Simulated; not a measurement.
Consider InP in the zinc blende structure (space group F-43m, No. 216).

```xyz
2
Lattice="0.0000 2.9798 2.9798 2.9798 0.0000 2.9798 2.9798 2.9798 0.0000" Properties=species:S:1:pos:R:3 pbc="T T T"
P      4.4696     4.4696     4.4696
In     0.0000     0.0000     0.0000
```

Cartesian axes are those of the cell as printed.

Method: PBE, scalar-relativistic without spin-orbit coupling.

One change was made to it. Results:

The volume per atom grows by 0.41 Å³ to 26.87 Å³; the valley order (the lowest conduction-band minima on the path, energy above the VBM, named in the base's zone) changes from Γ 0.44 eV; L along ⟨111⟩ 1.38 eV; X along ⟨100⟩ 1.85 eV to Γ 0.33 eV; L along [1-11] 1.32 eV; X along [001] 1.82 eV; the energy goes up by 1.7 meV/atom; the pressure goes from zero to -0.89 GPa.

Q: Name the change that was made.
(A) strain tensor (xx, yy, zz, yz, xz, xy) = (+1.98, −1.28, −1.30, +1.11, +0.64, +0.30) %
(B) biaxial strain −1.70 %, plane normal [111]
(C) isotropic strain +0.69 %
(D) uniaxial strain ε_xx = +1.56 %

A: D, uniaxial strain ε_xx = +1.56 %. For comparison, the valley order in the other runs: biaxial strain −1.70 %, plane normal [111] gives Γ 0.50 eV; L along [1-11] 1.31 eV; L along [111] 1.61 eV; X along [100] 1.71 eV; isotropic strain +0.69 % gives Γ 0.33 eV; L along ⟨111⟩ 1.33 eV; X along ⟨100⟩ 1.88 eV; strain tensor (xx, yy, zz, yz, xz, xy) = (+1.98, −1.28, −1.30, +1.11, +0.64, +0.30) % gives Γ 0.34 eV; L along [11-1] 1.14 eV; L along [1-11] 1.20 eV; L along [1-1-1] 1.26 eV.

Relaxations keep the symmetry of their start, so a distortion to a lower symmetry or another phase is not found.
